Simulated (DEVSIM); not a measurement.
## In0.49Ga0.51P p-i-n diode

Device: In0.49Ga0.51P p-i-n diode, at 300 K.

```csv
layer (left to right),material,thickness (μm),Nd (cm⁻³),Na (cm⁻³),τn (s),τp (s)
1,In0.49Ga0.51P,0.660,-,1.1e17,4.8e-10,4.8e-10
2,In0.49Ga0.51P,1.20,2.4e12,-,4.8e-10,4.8e-10
3,In0.49Ga0.51P,0.210,1.4e17,-,4.8e-10,4.8e-10
```

Left contact: ohmic. Right contact: ohmic. Voltage is applied to the left contact. Recombination: SRH at mid-gap, Auger. Mobility is μmin + (μ − μmin)/(1 + (N/Nref)^α).

Constants are typed, rounded textbook-type inputs, not results; the design itself was drawn at random and stands for no fabricated device. Values at 300 K.

```
parameter      In0.49Ga0.51P
-------------  -------------
gap (eV)                1.89
affinity (eV)              4
permittivity            11.8
Nc (cm⁻³)               9e17
Nv (cm⁻³)             1.3e19
μn (cm²/Vs)             1500
μp (cm²/Vs)               80
μn,min                   400
μp,min                    15
Nref,n                  2e16
Nref,p                1.5e17
αn                       0.7
αp                       0.8
Cn (cm⁶/s)             3e-30
Cp (cm⁶/s)             3e-30
```

DEVSIM, 1D drift-diffusion, Boltzmann statistics, complete ionisation; no tunnelling, impact ionisation, image-force lowering or self-heating.

```yaml
potential_step_across_the_device_at_zero_bias: 1.719 V
Dark forward voltage at 1 A/cm²: 1.361 V
Dark forward voltage at 100 A/cm²: 1.586 V
```

Small-signal capacitance in reverse bias (quasi-static):

```json
[
 {"V (V)": "-0.1", "C (nF/cm²)": "8.82"},
 {"V (V)": "-0.25", "C (nF/cm²)": "8.78"},
 {"V (V)": "-0.5", "C (nF/cm²)": "8.72"},
 {"V (V)": "-0.75", "C (nF/cm²)": "8.67"},
 {"V (V)": "-1", "C (nF/cm²)": "8.63"},
 {"V (V)": "-1.5", "C (nF/cm²)": "8.56"},
 {"V (V)": "-2", "C (nF/cm²)": "8.51"},
 {"V (V)": "-2.5", "C (nF/cm²)": "8.47"},
 {"V (V)": "-3.25", "C (nF/cm²)": "8.42"},
 {"V (V)": "-4", "C (nF/cm²)": "8.37"},
 {"V (V)": "-5", "C (nF/cm²)": "8.31"}
]
```

Dark reverse current:

```tsv
V (V)	J (A/cm²)
-0.10	-7.0e-13
-0.25	-1.4e-12
-0.50	-2.3e-12
-0.75	-3.0e-12
-1.00	-3.6e-12
-1.50	-4.5e-12
-2.00	-5.1e-12
-2.50	-5.6e-12
-3.25	-6.2e-12
-4.00	-6.6e-12
-5.00	-7.0e-12
```
